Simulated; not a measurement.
Input:

```xyz
3
Lattice="1.5578 0.8994 5.7721 -1.5578 0.8994 5.7721 0.0000 -1.7988 5.7721" Properties=species:S:1:pos:R:3 pbc="T T T"
Mo     0.0000     0.0000     0.0007
S      0.0000     0.0000    13.1025
S      0.0000     0.0000     9.9848
```

No spin polarisation.

Level of theory: PBEsol-D3(BJ)/PAW, spin-orbit coupling left out. k-mesh 12×12×12 (Γ-centred); smearing 0.05 eV (Fermi–Dirac).

**Question.** What is the computed smallest direct gap?

**Answer.** 1.87 eV.

**Question.** What is the computed pressure (mean of the normal stresses, compression positive)?

**Answer.** 0.11 GPa.

**Question.** What is the computed band gap?

**Answer.** 0.49 eV.

The cells carry an imposed strain or load. No phonon test of stability was made. The cell was made from MoS2 in the 3R-MoS2 type structure (space group R3m, No. 160; layered, stacked along the Cartesian z axis) by this change: uniaxial strain ε_zz = −0.23 %.
